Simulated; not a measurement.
For antifluorite K2Te, PBE-D3(BJ) (PAW) gives:

* **lattice constant a**: 8.078 Å
* **formation enthalpy**: -1.023 eV/atom

What does PBE0 (PAW) give for the same quantities?


- lattice constant a: 8.192 Å (rises by 1.4 %)
- formation enthalpy: -1.170 eV/atom (moves by -0.147 eV/atom)

Changes are worked out from the printed values.

Unless a cell is named, each level is at its own relaxed cell (PBE-D3(BJ) 43.93, PBE0 45.81 Å³/atom).

Levels without +SOC leave out spin–orbit coupling, which shifts energies and cells of such heavy elements.

Caveats: the relaxation could not lower the start's symmetry, so the cell can be a saddle point above a distorted one (PBE-D3(BJ), PBE0). The program's density-functional and Hartree–Fock values are scalar-relativistic unless marked +SOC, with PAW data made under PBE.
